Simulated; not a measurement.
## Short convergence ladders for InAs (R3m, 2 atoms in the cell)

```xyz
2
Lattice="0.0000 3.0209 3.0209 3.0209 0.0000 3.0209 3.0209 3.0209 0.0000" Properties=species:S:1:pos:R:3 pbc="T T T"
In     0.0289     0.0289     0.0289
As     1.5105     1.5105     1.5105
```

Base method: LDA (PW92), default PAW files made with PBE (plane waves).

Base settings: basis.ecutwfc = 420 eV; kpoints.mp_grid.grid = 7 7 7; hamiltonian.xc = lda; hamiltonian.pseudopotentials = {kind: paw} (the program's default PAW files); scf.occupations.method = fermi_dirac; scf.occupations.width = 0.05 eV.

The count of work is k-points × plane waves × bands × iterations; it is no time. 

**The width of Fermi-Dirac smearing**

In this ladder: kpoints.mp_grid.grid = 12 12 12.

Narrow widths need finer meshes than wide ones, so the last steps can hold mesh noise.

Only quantities that move along the ladder and can be compared are tabulated; pressure and forces are left out, as mesh noise rules them at narrow widths.

| scf.occupations.width | free energy less the last step's (meV/atom) | energy extrapolated to zero width less the last step's (meV/atom) |
|---|---|---|
| 1 eV | -463.29 | 182.19 |
| 0.5 eV | -52.46 | 39.68 |
| 0.3 eV | -7.76 | 7.36 |
| 0.2 eV | -1.57 | 1.44 |
| 0.1 eV | -0.14 | 0.01 |
| 0.05 eV | 0.00 | 0.00 |

Widest scf.occupations.width that holds the energy extrapolated to zero width within 1 meV/atom of the last step, with all finer ones: 0.1 eV; the step before is off by 1.4 meV/atom.

Widest scf.occupations.width that holds the free energy within 1 meV/atom of the last step, with all finer ones: 0.1 eV; the step before is off by 1.6 meV/atom.

**The width of Methfessel-Paxton smearing**

In this ladder: kpoints.mp_grid.grid = 12 12 12; scf.occupations.method = methfessel_paxton.

Narrow widths need finer meshes than wide ones, so the last steps can hold mesh noise.

Only quantities that move along the ladder and can be compared are tabulated; pressure and forces are left out, as mesh noise rules them at narrow widths.

```csv
scf.occupations.width,free energy less the last step's (meV/atom)
0.5 eV,1.38
0.3 eV,0.24
0.2 eV,0.07
0.1 eV,0.02
0.05 eV,0.00
```

Widest scf.occupations.width that holds the free energy within 1 meV/atom of the last step, with all finer ones: 0.3 eV; the step before is off by 1.4 meV/atom.

**The mesh under tetrahedron occupations**

In this ladder: scf.occupations.method = tetrahedron; scf.occupations.width = default.

Only quantities that move along the ladder and can be compared are tabulated.

| kpoints.mp_grid.grid | free energy less the last step's (meV/atom) | pressure (GPa) | largest difference of a force vector from the last step's (eV/Å) | count of work / last |
|---|---|---|---|---|
| 4 4 4 | 72.48 | 0.14 | 0.027 | 0.015 |
| 5 5 5 | 25.78 | -0.22 | 0.013 | 0.019 |
| 6 6 6 | 10.34 | -0.33 | 0.008 | 0.031 |
| 8 8 8 | 2.16 | -0.39 | 0.003 | 0.063 |
| 9 9 9 | 1.09 | -0.40 | 0.002 | 0.083 |
| 11 11 11 | 0.31 | -0.41 | 0.001 | 0.14 |
| 14 14 14 | 0.06 | -0.41 | 0.000 | 0.28 |
| 18 18 18 | 0.01 | -0.41 | 0.000 | 0.57 |
| 22 22 22 | 0.00 | -0.41 | 0.000 | 1.0 |

Coarsest kpoints.mp_grid.grid that holds the pressure within 0.5 GPa of the last step, with all finer ones: 5 5 5, at 0.019 of the last step's count of work; the step before is off by 0.55 GPa.

Coarsest kpoints.mp_grid.grid that holds the free energy within 1 meV/atom of the last step, with all finer ones: 11 11 11, at 0.14 of the last step's count of work; the step before is off by 1.1 meV/atom.

Coarsest kpoints.mp_grid.grid that holds the forces within 0.005 eV/Å of the last step, with all finer ones: 8 8 8, at 0.063 of the last step's count of work; the step before is off by 0.008 eV/Å.

On the base run: the starting cell has typed, rounded lattice constants, without a prior relaxation at this level. Its lattice was rescaled by up to half a per cent. One atom was moved a little off its site on purpose. The program's pressure includes its estimate of the finite-basis (Pulay) stress. The run gives no clean gap (levels at the Fermi energy touch, overlap or are partly filled at this smearing), which alone does not show that the compound is a metal.

Left out of this page: 4 runs of the series outside the window shown, repeating another row's setting, or not comparable; 1 run of the series unsound by tests on forces, stress, charge or solver warnings.

Keys are those of the program.
